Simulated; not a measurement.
Consider Mg₂Ge in the anti-fluorite structure (space group Fm-3m, No. 225; a = 6.364 Å). Axes: x, y, z lie along the cube axes.

Structures relaxed with PBEsol (PAW; 420 eV plane waves; no spin-orbit coupling), earlier PAW set.

Base:

Simulated powder pattern, Cu Kα1, λ = 1.54056 Å (kinematic, ideal powder, no thermal factors, no anomalous dispersion; the 10 strongest lines at most, above 2 %, up to 2θ = 90°):

```tsv
2θ (°)	I/Imax (%)	hkl
24.20	90	(111)
28.02	4.5	(200)
40.04	100	(220)
47.34	44	(311)
57.91	16	(400)
63.69	18	(331)
72.73	32	(422)
77.94	13	(511)
86.42	9.9	(440)
```

After one change:

Simulated powder pattern, Cu Kα1, λ = 1.54056 Å (kinematic, ideal powder, no thermal factors, no anomalous dispersion; the 10 strongest lines at most, above 2 %, up to 2θ = 90°):

```tsv
2θ (°)	I/Imax (%)
24.05	100
39.54	76
40.23	36
46.20	17
47.42	32
58.21	12
62.90	13
71.26	12
72.66	23
85.14	7.5
```

Question: What was done to the base?
A) uniaxial stress, 3 GPa tension along z
B) isotropic strain −1.25 %
C) uniaxial stress, 8 GPa tension along x
D) isotropic strain −3.12 %

Answer: A, uniaxial stress, 3 GPa tension along z. Its volume per atom is 21.91 Å³ against 21.48 Å³, and its space group is I4/mmm (No. 139).

Stability under load was not tested beyond the relaxation. All final runs are without spin polarisation.
